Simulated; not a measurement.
System: AlB2-type TiB₂. Method: revPBE (plane waves, PAW).

Numerical settings: plane-wave cutoff 520 eV, 24×24×20 k mesh (along the axes of the cell as run), Fermi–Dirac smearing 0.053 eV (set by the program), no spin polarisation, scalar-relativistic PAW data made under PBE.

Computed at the level's own relaxed cell.

Give the computed elastic constant C44, elastic constant C11, elastic constant C13, Young modulus, elastic constant C66, elastic constant C12 and elastic constant C33.


- elastic constant C44: 249 GPa
- elastic constant C11: 633 GPa
- elastic constant C13: 96.6 GPa
- Young modulus: 559 GPa
- elastic constant C66: 284 GPa
- elastic constant C12: 65.1 GPa
- elastic constant C33: 438 GPa

Measured, for comparison: elastic constant C44 260 GPa, elastic constant C11 660 GPa, elastic constant C13 93 GPa, elastic constant C12 48 GPa, elastic constant C33 432 GPa (temperature not stated, no zero-point or thermal correction; as tabulated in Liu et al. (2023), arXiv:2002.00005). Computed (rounded) less measured: elastic constant C44 -4 %, elastic constant C11 -4 %, elastic constant C13 +4 %, elastic constant C12 +36 %, elastic constant C33 +1 %. A static lattice is as a rule a little smaller and stiffer than an uncorrected measurement, which narrows the difference in the elastic constant C13, elastic constant C33 and would widen misses of the other sign.

Elastic constants are with the ions relaxed.

The computed numbers hold no vibrational or temperature effects.

The program is a code for electronic structure.
